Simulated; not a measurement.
# Variants of one calculation on CsAu (Pm-3m, 2 atoms in the cell)

```yaml
crystal:
  lattice:
    - [4.25800, 0.00000, 0.00000]
    - [0.00000, 4.25800, 0.00000]
    - [0.00000, 0.00000, 4.25800]
  atoms:
    - { symbol: Au, position: [0.00000, 0.00000, 0.00000] }
    - { symbol: Cs, position: [0.50000, 0.50000, 0.50000] }
```

Base run A: LDA (PW92), default PAW files made with PBE, self-consistent single point.

Its settings: basis.ecutwfc = 420 eV; kpoints.mp_grid.grid = 6 6 6; hamiltonian.xc = lda; hamiltonian.pseudopotentials = {kind: paw} (the program's default PAW files); scf.occupations.method = cold; scf.occupations.width = 0.136 eV.

The starting cell comes from a database of published, mostly measured structures (it also holds non-ambient and calculated ones), without a prior relaxation at this level. Spin-orbit coupling is off. The program's pressure includes its estimate of the finite-basis (Pulay) stress.

ΔF is the free energy per atom less that of run A. 

Run A gave: pressure (GPa) -2.15; gap on the mesh (eV) 0.888; k-points 20; valence electrons 28.

Runs:
- B: crystal.symmetry.detect: default → false
- C: kpoints.mp_grid.grid: 6 6 6 → 3 3 3
- D: 1 x 2 x 1 supercell, mesh divided to match; kpoints.mp_grid.grid: 6 6 6 → 6 3 6
- E: scf.mixing.algorithm: default (the program chose MSR1) → anderson; scf.mixing.beta: default → 0.7
- F: scf.mixing.preconditioner: default (the program chose Resta) → kerker_dos
- G: scf.mixing.algorithm: default (the program chose MSR1) → broyden

**Question.** What does run C change against A?

**Answer.** The free energy drops by 26.5 meV/atom, the pressure goes from -2.15 to -2.39 GPa and the gap on the mesh goes from 0.888 to 3.143 eV. The wider gap is an artefact of sampling: the 3 3 3 mesh leaves out k-points of the 6 6 6 mesh at which a band edge lies.

| run | ΔF (meV/atom) | pressure (GPa) | gap on the mesh (eV) | k-points | valence electrons |
|---|---|---|---|---|---|
| A | 0.00 | -2.15 | 0.888 | 20 | 28 |
| B | 0.00 | -2.15 | 0.888 | 112 | 28 |
| C | -26.5 | -2.39 | 3.143 | 4 | 28 |
| D | 0.00 | -2.15 | 0.888 | 20 | 56 |
| E | 0.00 | -2.15 | 0.888 | 20 | 28 |
| F | 0.00 | -2.15 | 0.888 | 20 | 28 |
| G | 0.00 | -2.15 | 0.888 | 20 | 28 |

Keys are those of the program.
